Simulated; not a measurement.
Consider CdS in the wurtzite structure (space group P6_3mc, No. 186; a = 4.164 Å, c = 6.767 Å).

The other end (x = 1) is ZnS in the wurtzite structure (space group P6_3mc, No. 186): 19.59 Å³/atom, gap 2.78 eV.

Calculations: r2SCAN (plane waves to 500 eV, PAW, without spin-orbit coupling).

Zn replaces a fraction x of Cd; each row is one arrangement (x, atoms in the cell, starting space group or random), fully relaxed.

One change was made to it. Results:

```json
[
 {"quantity": "mixing energy", "base": "–", "after": "+30 meV/atom"},
 {"quantity": "gap character (in this cell's own zone, which can be folded)", "base": "direct at Γ", "after": "direct at Γ"},
 {"quantity": "mean first-shell distances", "base": "–", "after": "Cd–S 2.499 Å (end compound 2.544 Å), Zn–S 2.363 Å (end compound 2.333 Å)"}
]
```

Q: Which change produced these results?
A. x(Zn) = 0.667, 12 atoms, Cm (arrangement A)
B. x(Zn) = 0.5, 12 atoms, Cm (arrangement A)
C. x(Zn) = 0.5, 12 atoms, Cm (arrangement B)
D. x(Zn) = 0.333, 12 atoms, P31m
E. x(Zn) = 0.667, 12 atoms, P6_3mc

A: E, x(Zn) = 0.667, 12 atoms, P6_3mc. For comparison, the mixing energy in the other runs: x(Zn) = 0.5, 12 atoms, Cm (arrangement A) gives +26 meV/atom; x(Zn) = 0.333, 12 atoms, P31m gives +16 meV/atom; x(Zn) = 0.667, 12 atoms, Cm (arrangement A) gives +26 meV/atom; x(Zn) = 0.5, 12 atoms, Cm (arrangement B) gives +22 meV/atom.

Each cell is one ordered arrangement of few atoms, which overstates ordering effects compared with a random alloy. Whether these cells are dynamically stable was not tested. Labels are those of the standard path for the cell's own space group.

The program is a code for electronic structure.
